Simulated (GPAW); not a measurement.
Troubleshooting GPAW: a failed run on a (101) slab of CsPbCl3 (cut from a parent of space group no. 221; 10 atoms in the cell). The aim is a self-consistent single point with DFT PBE, plane waves, GPAW PAW datasets PBE (gpaw-data 1.0.1).

The input file:

```python
from ase import Atoms
from ase.units import GPa
from gpaw import GPAW, PW, FermiDirac

atoms = Atoms(['Cs', 'Cs', 'Pb', 'Pb', 'Cl', 'Cl', 'Cl', 'Cl', 'Cl', 'Cl'],
              cell=[[5.736638, 0.000000, 0.000000],
                    [0.000000, 8.112832, 0.000000],
                    [0.000000, 0.000000, 16.024400]],
              scaled_positions=[[0.000000, 0.625000, 0.437346],
                                [0.000000, 0.125000, 0.687976],
                                [0.500000, 0.125000, 0.437346],
                                [0.500000, 0.625000, 0.687976],
                                [0.500000, 0.375000, 0.312024],
                                [0.000000, 0.125000, 0.437346],
                                [0.500000, 0.875000, 0.312024],
                                [0.500000, 0.875000, 0.562661],
                                [0.000000, 0.625000, 0.687976]],
              pbc=True)

calc = GPAW(mode=PW(550),
            xc='PBE',
            kpts={'size': (5, 4, 1), 'gamma': True},
            occupations=FermiDirac(0.1),
            nbands=-8,
            convergence={'forces': 0.001, 'bands': -6},
            symmetry={'symmorphic': False, 'tolerance': 0.0005},
            maxiter=100)

atoms.calc = calc

energy = atoms.get_potential_energy()
print('Energy (eV):', round(energy, 6))
forces = atoms.get_forces()
print('Forces (eV/Ang):')
print(forces.round(5))
stress = atoms.get_stress()
print('Stress (GPa, Voigt):', (stress / GPa).round(4))
```

Output, abridged:

```
Traceback (most recent call last):
   [... frames left out ...]
ValueError: Array "positions" has wrong length: 9 != 10.
```

Task: From the messages shown, name the fault and mend the input.

Result: The fault is an atom count that does not match the list of atoms (one position left out); here the program stops on it instead of giving results. To fix it, put back the missing position of the last Cl atom. The program stopped before any SCF iteration.

An input that runs soundly differs in these lines (only the added position mends this error; the changes to `nbands` and to the band convergence are separate choices of settings):
```diff
-                                [0.000000, 0.625000, 0.687976]],
+                                [0.000000, 0.625000, 0.687976],
+                                [0.500000, 0.375000, 0.562661]],
-            nbands=-8,
-            convergence={'forces': 0.001, 'bands': -6},
+            nbands=-18,
+            convergence={'forces': 0.001},
```

With that input, the run converged in 29 iterations: free energy E − TS (from the program's reference atoms) -32.5867 eV; pressure averaged over the cell with its vacuum -0.80 GPa; largest force (vector length) 2.767 eV/Å (DFT PBE, plane waves, GPAW PAW datasets PBE (gpaw-data 1.0.1)).

On the sound input: the starting cell comes from a database of computed structures (which also holds hypothetical and non-ambient phases and stackings), without a prior relaxation at this level. The slab is cut from that crystal, and its faces are unrelaxed. Its lattice was rescaled in the plane by a random factor within 2.5 % of one. Spin polarisation is off, though cut faces can carry moments. The two faces of this cut differ, and no dipole correction was used. Forces in this geometry exceed 1 eV/Å.
